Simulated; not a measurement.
Cell and atoms of amorphous silicon carbide (Si24C40): The frame is taken from the quench, at a set temperature of 300 K (mean kinetic temperature of the stretch 378 K), run with the CHGNet potential and a short-range wall. The volume is set by the preparation, not predicted. It is a model cell: composition and starting density were chosen by hand, and all elements were melted together. The stretch lasted under a few ps.

```yaml
crystal:
  lattice:
    - [8.84117, 0.00000, 0.00000]
    - [0.00000, 8.84117, 0.00000]
    - [0.00000, 0.00000, 8.84117]
  atoms:
    - { symbol: Si, position: [0.37775, 0.61895, 0.21829] }
    - { symbol: Si, position: [0.88826, 0.62284, 0.62320] }
    - { symbol: Si, position: [0.78899, 0.79114, 0.14742] }
    - { symbol: Si, position: [0.03087, 0.07090, 0.49614] }
    - { symbol: Si, position: [0.59528, 0.39121, 0.02487] }
    - { symbol: Si, position: [0.46859, 0.04045, 0.90508] }
    - { symbol: Si, position: [0.76519, 0.02905, 0.90959] }
    - { symbol: Si, position: [0.68094, 0.14161, 0.52733] }
    - { symbol: Si, position: [0.15284, 0.74404, 0.75524] }
    - { symbol: Si, position: [0.32006, 0.47840, 0.55114] }
    - { symbol: Si, position: [0.59274, 0.08823, 0.19810] }
    - { symbol: Si, position: [0.68508, 0.78212, 0.42161] }
    - { symbol: Si, position: [0.07156, 0.66812, 0.06089] }
    - { symbol: Si, position: [0.77053, 0.65745, 0.86075] }
    - { symbol: Si, position: [0.44750, 0.61102, 0.89010] }
    - { symbol: Si, position: [0.02045, 0.59424, 0.34021] }
    - { symbol: Si, position: [0.86828, 0.32218, 0.69983] }
    - { symbol: Si, position: [0.91288, 0.32314, 0.96279] }
    - { symbol: Si, position: [0.13302, 0.03371, 0.01277] }
    - { symbol: Si, position: [0.28687, 0.89712, 0.27288] }
    - { symbol: Si, position: [0.24563, 0.33822, 0.07286] }
    - { symbol: Si, position: [0.78110, 0.49360, 0.19457] }
    - { symbol: Si, position: [0.15168, 0.42467, 0.77955] }
    - { symbol: Si, position: [0.45660, 0.31129, 0.36595] }
    - { symbol: C, position: [0.60114, 0.86976, 0.24246] }
    - { symbol: C, position: [0.56930, 0.28176, 0.63810] }
    - { symbol: C, position: [0.23873, 0.05022, 0.52238] }
    - { symbol: C, position: [0.40352, 0.47996, 0.06432] }
    - { symbol: C, position: [0.45997, 0.53261, 0.39564] }
    - { symbol: C, position: [0.93876, 0.22827, 0.30741] }
    - { symbol: C, position: [0.80424, 0.31772, 0.30834] }
    - { symbol: C, position: [0.24886, 0.23454, 0.26524] }
    - { symbol: C, position: [0.47774, 0.94599, 0.58093] }
    - { symbol: C, position: [0.86323, 0.12379, 0.62367] }
    - { symbol: C, position: [0.63487, 0.49744, 0.84289] }
    - { symbol: C, position: [0.01140, 0.44320, 0.60934] }
    - { symbol: C, position: [0.12358, 0.83276, 0.92843] }
    - { symbol: C, position: [0.64342, 0.92726, 0.57460] }
    - { symbol: C, position: [0.91190, 0.94640, 0.24156] }
    - { symbol: C, position: [0.93755, 0.11792, 0.01536] }
    - { symbol: C, position: [0.34673, 0.95108, 0.46152] }
    - { symbol: C, position: [0.69948, 0.53214, 0.56729] }
    - { symbol: C, position: [0.92039, 0.09512, 0.18511] }
    - { symbol: C, position: [0.61261, 0.16166, 0.00190] }
    - { symbol: C, position: [0.90437, 0.75334, 0.44685] }
    - { symbol: C, position: [0.29040, 0.59175, 0.73692] }
    - { symbol: C, position: [0.76797, 0.99961, 0.69053] }
    - { symbol: C, position: [0.07532, 0.46050, 0.98572] }
    - { symbol: C, position: [0.65994, 0.22954, 0.33334] }
    - { symbol: C, position: [0.09520, 0.28085, 0.35915] }
    - { symbol: C, position: [0.61408, 0.58479, 0.44564] }
    - { symbol: C, position: [0.18189, 0.70438, 0.24288] }
    - { symbol: C, position: [0.23325, 0.08400, 0.20604] }
    - { symbol: C, position: [0.68130, 0.83067, 0.95610] }
    - { symbol: C, position: [0.46690, 0.81425, 0.15152] }
    - { symbol: C, position: [0.95113, 0.90760, 0.39765] }
    - { symbol: C, position: [0.66356, 0.41063, 0.68627] }
    - { symbol: C, position: [0.10877, 0.42744, 0.45702] }
    - { symbol: C, position: [0.43399, 0.03779, 0.69891] }
    - { symbol: C, position: [0.22645, 0.21471, 0.77591] }
    - { symbol: C, position: [0.41179, 0.29469, 0.57738] }
    - { symbol: C, position: [0.31485, 0.15463, 0.64001] }
    - { symbol: C, position: [0.50308, 0.82862, 0.98456] }
    - { symbol: C, position: [0.28129, 0.16206, 0.92359] }
```

Method: PBE, scalar-relativistic without spin-orbit coupling (plane waves to 420 eV, PAW). Sampling: one k-point at (1/4, 1/4, 1/4); Fermi-Dirac width 0.05 eV; no spin polarisation.

Problem. What static pressure (without the ions' kinetic part) does the frame have on this sampling and cutoff?

Solution. -3.64 GPa

Problem. List the forces that the calculation returns.

Solution. 
| atom | Fx | Fy | Fz |
|---|---|---|---|
| Si1 | 0.83 | 0.80 | 0.08 |
| Si2 | 1.30 | 1.61 | -0.60 |
| Si3 | -0.44 | -0.03 | -1.06 |
| Si4 | -0.05 | 0.73 | 0.02 |
| Si5 | 0.90 | -1.14 | -0.41 |
| Si6 | -2.27 | -0.08 | -0.49 |
| Si7 | -0.18 | -0.52 | -1.16 |
| Si8 | -0.54 | -0.13 | 0.02 |
| Si9 | -1.03 | 0.73 | -1.85 |
| Si10 | -0.82 | 1.52 | -0.74 |
| Si11 | 0.76 | -1.73 | -0.11 |
| Si12 | 0.28 | 0.38 | -0.14 |
| Si13 | -0.30 | 0.86 | -1.13 |
| Si14 | 0.32 | 1.23 | 0.84 |
| Si15 | -0.63 | 0.30 | -0.71 |
| Si16 | 0.43 | 0.46 | -0.08 |
| Si17 | -0.30 | -1.06 | 0.57 |
| Si18 | -0.37 | 0.94 | 0.35 |
| Si19 | 0.56 | -0.70 | 0.09 |
| Si20 | 0.68 | -0.45 | -1.66 |
| Si21 | 0.34 | 0.18 | -1.49 |
| Si22 | 1.72 | 0.05 | 0.54 |
| Si23 | -0.85 | -0.19 | 0.84 |
| Si24 | -0.52 | 0.11 | -0.30 |
| C25 | 0.32 | 0.50 | 0.24 |
| C26 | -0.18 | 0.12 | -0.58 |
| C27 | 0.17 | 0.69 | 0.74 |
| C28 | 0.17 | -0.14 | -1.09 |
| C29 | -0.21 | -0.36 | -0.30 |
| C30 | 1.80 | 0.04 | -2.08 |
| C31 | -0.42 | -0.81 | -0.24 |
| C32 | -1.66 | 1.46 | 0.28 |
| C33 | -0.02 | 1.39 | 0.13 |
| C34 | 1.67 | 0.00 | -1.00 |
| C35 | -1.58 | 0.45 | -0.32 |
| C36 | 0.55 | -0.13 | 0.50 |
| C37 | 0.24 | 0.26 | 2.24 |
| C38 | 1.11 | 0.30 | -0.58 |
| C39 | -0.06 | -0.53 | 1.71 |
| C40 | -0.57 | 0.32 | 0.79 |
| C41 | 0.73 | 0.03 | 2.24 |
| C42 | -1.11 | 0.28 | -0.02 |
| C43 | 0.56 | -0.13 | 1.07 |
| C44 | -0.20 | 0.07 | 0.08 |
| C45 | -0.34 | -0.54 | -0.32 |
| C46 | 1.07 | -1.01 | -0.23 |
| C47 | -1.08 | -0.01 | 1.59 |
| C48 | 2.02 | -1.02 | -0.51 |
| C49 | -1.13 | -0.09 | 0.56 |
| C50 | -0.12 | 0.17 | 0.03 |
| C51 | -0.37 | 0.05 | 1.40 |
| C52 | -0.61 | -0.81 | 0.01 |
| C53 | -0.03 | -2.95 | -1.03 |
| C54 | 0.68 | -0.41 | 0.26 |
| C55 | -0.49 | -1.60 | 2.27 |
| C56 | -0.54 | -0.30 | -2.14 |
| C57 | 0.71 | 0.47 | 0.50 |
| C58 | -0.13 | 0.55 | 0.82 |
| C59 | -0.69 | 1.06 | 0.69 |
| C60 | 1.03 | 1.06 | 0.26 |
| C61 | -0.07 | -2.20 | 1.23 |
| C62 | -0.26 | -1.54 | 1.44 |
| C63 | 0.19 | -0.37 | -1.42 |
| C64 | -0.94 | 1.79 | -0.62 |
(forces in eV/Å)
